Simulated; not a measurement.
A zone-centre phonon calculation of Cu2HgGeSe4 (I-42m, 8 atoms in the cell) with the program.

Method: LDA (PW92), default PAW files made with PBE (plane waves).

```yaml
crystal:
  lattice:
    - [-2.92178, 2.92178, 5.58626]
    - [2.92178, -2.92178, 5.58626]
    - [2.92178, 2.92178, -5.58626]
  atoms:
    - { symbol: Cu, position: [0.75000, 0.25000, 0.50000] }
    - { symbol: Cu, position: [0.25000, 0.75000, 0.50000] }
    - { symbol: Ge, position: [0.50000, 0.50000, 0.00000] }
    - { symbol: Hg, position: [0.00000, 0.00000, 0.00000] }
    - { symbol: Se, position: [0.40778, 0.40778, 0.54058] }
    - { symbol: Se, position: [0.59222, 0.13280, 0.00000] }
    - { symbol: Se, position: [0.86720, 0.86720, 0.45942] }
    - { symbol: Se, position: [0.13280, 0.59222, 0.00000] }
```

Reference input (self-consistent single point, DFT, LDA (PW92), plane waves, default PAW files made with PBE): basis.ecutwfc = 420 eV; kpoints.mp_grid.grid = 4 4 4; hamiltonian.xc = lda; hamiltonian.pseudopotentials = {kind: paw} (the program's default PAW files); scf.occupations.method = gaussian; scf.occupations.width = 0.1 eV. This run's input differs from it in these lines:

Input:
```diff
@@ -23,7 +23,5 @@
 scf:
-  occupations: { method: gaussian, width: 0.1 eV }
-output:
-  forces: true
-  eigenvalues: true
-  stress: true
+  occupations: { method: gaussian, width: 0.5 eV }
+phonons:
+  method: dfpt
```

Log, with long lists cut:

```
SCF iter   1: F=—  HF=-52384.242487 eV  |F-HF|=—  |Δ(HF+E_count)|=         —  Δρ=1.14e-2  dr2=1.38e-1  ethr=1.77e-3  ⟨swp⟩=5.3  Hψ=10135  notcnv=0
all-band conjugate gradients solve this SCF's bands
preconditioner: auto → Resta (q_TF=auto, 2.579 Å⁻¹)
SCF iter   2: F=—  HF=-52384.255163 eV  |F-HF|=—  |Δ(HF+E_count)|=   1.27e-2  Δρ=1.13e-2  dr2=1.76e-1  ethr=1.02e-4  ⟨swp⟩=2.0  Hψ=5907  notcnv=0
   [... lines left out ...]
SCF iter  11: F=—  HF=-52384.217259 eV  |F-HF|=—  |Δ(HF+E_count)|=  2.18e-11  Δρ=4.84e-7  dr2=3.57e-10  ethr=1.10e-12  ⟨swp⟩=2.0  Hψ=4149  notcnv=0
SCF iter  12: F=—  HF=-52384.217259 eV  |F-HF|=—  |Δ(HF+E_count)|=  6.55e-11  Δρ=7.32e-7  dr2=6.97e-10  ethr=1.00e-12  ⟨swp⟩=2.0  Hψ=3361  notcnv=0
SCF iter  13: F=—  HF=-52384.217259 eV  |F-HF|=—  |Δ(HF+E_count)|=  8.73e-11  Δρ=1.92e-7  dr2=5.05e-11  ethr=1.00e-12  ⟨swp⟩=2.0  Hψ=3001  notcnv=0
SCF iter  14: F=-52384.217259 eV  HF=-52384.217259 eV  |F-HF|=1.46e-11  |Δ(HF+E_count)|=  1.46e-11  Δρ=4.43e-8  dr2=2.90e-12  ethr=1.00e-12  ⟨swp⟩=10.2  Hψ=15743  notcnv=0
SCF 1 converged in 14 iterations: F = -52384.217259 eV  dr2 = 2.90e-12
DFPT response loops at Γ: preconditioner auto → Kerker (q_TF=auto, 2.579 Å⁻¹) (partly filled bands, converged f_vac=0.144) …
Free energy (F): -52384.217259 eV
Internal energy: -52384.075220 eV  (E = F + TS)
E sigma→0 (E₀):  -52384.146239 eV
Entropy (-TS):   -0.142039 eV (-17.755 meV/atom)
Fermi energy:    8.516605 eV
--- Phonons (Γ-DFPT): 8 representative perturbations + reference, on 36 of 64 k-points (Σ response iterations 30) ---
   [... lines left out ...]
  ASR residual per site (eV/Å²): 1.74e-4 1.74e-4 1.58e-4 2.17e-4 7.61e-5 7.61e-5 7.61e-5 7.61e-5
  Γ frequencies (cm⁻¹): 0.00 0.00 0.00 44.01 44.01 50.09 72.22 88.17 88.17 120.06 120.06 132.75 148.54 154.96 155.12 155.12 158.81 166.84 168.43 168.43 174.98 222.59 222.59 241.30
  non-analytic LO–TO correction: not included (Born effective charges unavailable; polar crystals: no LO–TO splitting at Γ)
```

The run converged in 14 iterations. 

Summary of the result:
- Free energy E − TS (on the zero of these files) = -52384.2173 eV
- Fermi level (on the code's own zero) = 8.52 eV
- Zone-centre frequencies (cm⁻¹; negative means imaginary) = 0, 0, 0, 44, 44, 50, 72, 88, 88, 120, 120, 133, 149, 155, 155, 155, 159, 167, 168, 168, 175, 223, 223, 241

The starting cell comes from a database of computed structures (which also holds hypothetical and non-ambient phases and stackings), without a prior relaxation at this level. Its lattice was rescaled by up to half a per cent. Spin polarisation is off. At the reference settings, forces of up to 0.16 eV/Å remain on the atoms. LDA leaves no gap on this k-mesh, and the wide smearing of 0.5 eV fills bands partly around the Fermi level. The frequencies therefore belong to an unrelaxed, metal-like state without LO–TO splitting, and aren't converged values for the compound.

Cost on one core of a shared machine: roughly 10 min.
